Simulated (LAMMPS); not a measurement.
Molecular dynamics of a free film of Si (diamond structure), 30 Å thick, normal along [111] of the conventional cell, 1152 atoms, heated at 2.5e+12 K/s.

Computed with classical MD, pair style tersoff, file SiC_1994.tersoff; code LAMMPS.

- temperature at which the film melts on this fast heating: about 2960 K (steps of 51 K); it is superheated, so this lies above the potential's equilibrium melting point, and far above the melting point of real silicon
- largest step of potential energy beyond the harmonic rise: 0.24 eV/atom
- first temperature step at which 5 % of the atoms have moved over 2 Å: 2834 K
- energy above the crystal at 0 K: 0.106 eV/atom
- cost: roughly 50 core-minutes

Potential: file SiC_1994.tersoff of the LAMMPS distribution; its header cites Tersoff, Phys Rev B, 49, 16349 (1994).

```tsv
T (K)	potential energy (eV/atom)
506.1	-4.4568
556.7	-4.4502
607.3	-4.4429
657.9	-4.4363
708.5	-4.4294
759.1	-4.4224
809.8	-4.4148
860.4	-4.4087
911.0	-4.4004
961.6	-4.3937
1012	-4.3873
1063	-4.3796
1113	-4.3728
1164	-4.3658
1215	-4.3590
1265	-4.3525
1316	-4.3441
1366	-4.3380
1417	-4.3321
1468	-4.3240
1518	-4.3173
1569	-4.3098
1620	-4.3030
1670	-4.2976
1721	-4.2892
1771	-4.2824
1822	-4.2762
1873	-4.2693
1923	-4.2631
1974	-4.2569
2024	-4.2491
2075	-4.2405
2126	-4.2360
2176	-4.2255
2227	-4.2178
2277	-4.2124
2328	-4.2061
2379	-4.1970
2429	-4.1883
2480	-4.1804
2530	-4.1740
2581	-4.1683
2632	-4.1529
2682	-4.1466
2733	-4.1330
2784	-4.1185
2834	-4.0963
2885	-4.0611
2935	-3.9560
2986	-3.7135
3037	-3.6628
3087	-3.6446
```

```
T (K)  share of atoms, solid-like share  share of atoms, share moved over 2 Å
-----  --------------------------------  ------------------------------------
506.1                             0.999                                 0.000
607.3                             0.998                                 0.000
708.5                             0.997                                 0.000
759.1                             0.996                                 0.000
860.4                             0.992                                 0.000
961.6                             0.988                                 0.000
1063                              0.987                                 0.000
1113                              0.984                                 0.000
1215                              0.979                                 0.000
1316                              0.964                                 0.000
1417                              0.962                                 0.000
1468                              0.969                                 0.000
1569                              0.957                                 0.000
1670                              0.954                                 0.000
1771                              0.934                                 0.000
1822                              0.917                                 0.000
1923                              0.912                                 0.000
2024                              0.895                                 0.000
2126                              0.892                                 0.000
2176                              0.867                                 0.001
2277                              0.841                                 0.000
2379                              0.816                                 0.002
2480                              0.791                                 0.005
2530                              0.786                                 0.003
2632                              0.728                                 0.010
2733                              0.697                                 0.010
2834                              0.589                                 0.061
2885                              0.532                                 0.120
2986                              0.028                                 0.909
3087                              0.002                                 0.948
```
